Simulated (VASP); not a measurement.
**SnTe: energy against strain**

SnTe (rock salt, Fm-3m, 32.836 Å³/atom at rest, cube axes along x, y and z) under an equal strain ε along x and y, with z held. PBE in VASP (plane waves, PAW), 480 eV, 8×8×8 Γ-centred mesh, Gaussian smearing 0.05 eV; ions are relaxed within the symmetry of each cell.

Here s stands for strain and y for E less E0.

| strain (%) | E less E0 (meV/atom) |
|---|---|
| -1.50 | 6.48 |
| -1.00 | 3.05 |
| -0.50 | 0.91 |
| 0.00 | 0.00 |
| 0.50 | 0.28 |
| 1.00 | 1.72 |
| 1.50 | 4.25 |
| 3.00 | ? |

Q: Fit y against s with a parabola, and predict the withheld value at s = 3.00.

A: Least squares gives y = 0.000 - 0.7129·s + 2.3848·s². Residuals (row less fit): 0.045, -0.048, -0.043, 0.000, 0.040, 0.048, -0.046; standard error 0.055 (degrees of freedom: 4). Twice the quadratic coefficient over the volume, 2 × 2.3848 meV × 10⁴ × 0.1602 / 32.836 Å³, is the elastic constants 2(C11 + C12) = 233 ± 2 GPa. At the withheld row, y = 0.000 - 0.7129 × 3.0 + 2.3848 × 3.0² = 19.324 meV/atom. The calculation gives 17.82 meV/atom, 1.504 meV/atom below the prediction (8.4 % of the range of y in the table). The row lies outside the fitted rows, so this is an extrapolation. From the scatter of the fitted rows alone, a prediction at this place has a standard error of 0.211 meV/atom, so the miss is 7.1 times that.

One order more, fitted to all 13 runs of the series, follows each within 0.05, so the miss is the next term of a smooth law. This level leaves no gap over 0.05 eV at strain -1.00, -0.50, 0.00, where the mesh may be coarse. SnTe stands in this structure, which distorts at low temperature. Rows are the converged runs of the series near zero and its far end; series whose fitted rows scatter by over a few per cent of the range, as at a crossing or softening among them, aren't shown in this form. Most that stay on the fit to the last digits aren't either.
